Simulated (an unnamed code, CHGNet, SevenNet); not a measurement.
# How the c axis length of ZrGeS (P4/nmm, No. 129, 6 atoms in the cell; start mp-4997) moves with the method

No measured value is used here.

```csv
level (code),value (Å)
CHGNet 0.3.0,8.005
SevenNet-0,8.107
SevenNet-l3i5,8.105
LDA (unnamed code),7.933
PBE (unnamed code),?
PBEsol (unnamed code),7.987
r²SCAN (unnamed code),?
```

### Question
What belongs in the gaps?

### Answer

- PBE (unnamed code), value (Å): 8.083
- r²SCAN (unnamed code), value (Å): 8.069

CHGNet 0.3.0, SevenNet-0, SevenNet-l3i5, LDA, PBE, PBEsol, r²SCAN: the relaxation could not lower the start's symmetry, so the cell can be a saddle point above a distorted one. Cutoffs differ between the levels. The unnamed code's density-functional and Hartree–Fock values are scalar-relativistic unless marked +SOC, with PAW data made under PBE.

Machine-learned potentials (CHGNet 0.3.0, SevenNet-0, SevenNet-l3i5) are trained on DFT data: a solid inside that data is no test of them.

A start named mp-… is a Materials Project structure, which need not be a measured phase.
